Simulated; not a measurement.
Start from SrO in the rock salt structure (space group Fm-3m, No. 225; a = 5.1950 Å). Axes: x, y, z lie along the cube axes.

Computed with PBE/PAW, no spin-orbit coupling.

Before the change:

```
Quantity                             Value
---------------------  -------------------
Valence-band top at Γ  0.00, 0.00, 0.00 eV
Band gap                           3.33 eV
```

The change: a free-standing slab of 3 layers (6 atoms, 2 a layer) is cut normal to the z axis, with 15 Å of vacuum and the in-plane cell held at bulk.

Problem. What does the calculation give for the valence-band top at Γ after the change?

Solution. The valence-band top at Γ (three highest levels, from the VBM) changes from 0.00, 0.00, 0.00 eV to 0.00, 0.00, -0.08 eV.

Problem. How does this affect the gap character?

Solution. The gap character comes out as direct at Γ.

Problem. What does the calculation give for the band gap after the change?

Solution. The band gap decreases by 0.963 eV, from 3.33 eV to 2.36 eV.

Problem. What happens to the change of the spacing d12 from its bulk value of 2.598 Å?

Solution. The change of the spacing d12 from its bulk value of 2.598 Å comes out as -2.3 %.

Problem. What happens to the excess energy per area of both faces?

Solution. The excess energy per area of both faces (slab less bulk energy over the cell's area: twice a surface energy) comes out as 1.03 J/m².

The excess energy carries the mismatch between the slab's and the bulk's meshes. Stability against distortions was not tested. Labels are those of the standard path for the cell's own space group.
